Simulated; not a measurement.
## Na2S: response to strain

Take Na2S in the anti-fluorite structure (space group Fm-3m, No. 225; a = 6.501 Å) as the base.

Strains are applied to the cell and any free atomic positions relax.

Method: PBEsol (PAW, no spin-orbit coupling).

Notes on the quantities. energy relative to the base: free energy F.

```
variant                   energy relative to the base  volume per atom   pressure
------------------------  ---------------------------  ---------------  ---------
base                                       0 meV/atom         22.90 Å³   0.01 GPa
isotropic strain −3.00 %                 +19 meV/atom         20.90 Å³   3.29 GPa
isotropic strain −2.50 %                 +13 meV/atom         21.23 Å³   2.64 GPa
isotropic strain −2.00 %                +8.2 meV/atom         21.55 Å³        ___
isotropic strain −1.50 %                +4.5 meV/atom         21.89 Å³   1.48 GPa
isotropic strain −1.00 %                          ___         22.22 Å³   0.95 GPa
isotropic strain −0.50 %                +0.5 meV/atom         22.56 Å³   0.46 GPa
isotropic strain +0.50 %                +0.5 meV/atom         23.25 Å³  -0.42 GPa
isotropic strain +1.00 %                +1.8 meV/atom         23.59 Å³  -0.82 GPa
isotropic strain +1.50 %                +4.0 meV/atom         23.95 Å³  -1.19 GPa
```

**Question.** Fill in the withheld entries from the trend.

**Answer.** 
- isotropic strain −2.00 %, pressure: 2.04 GPa
- isotropic strain −1.00 %, energy relative to the base: +2.0 meV/atom

Whether these cells are dynamically stable was not tested.
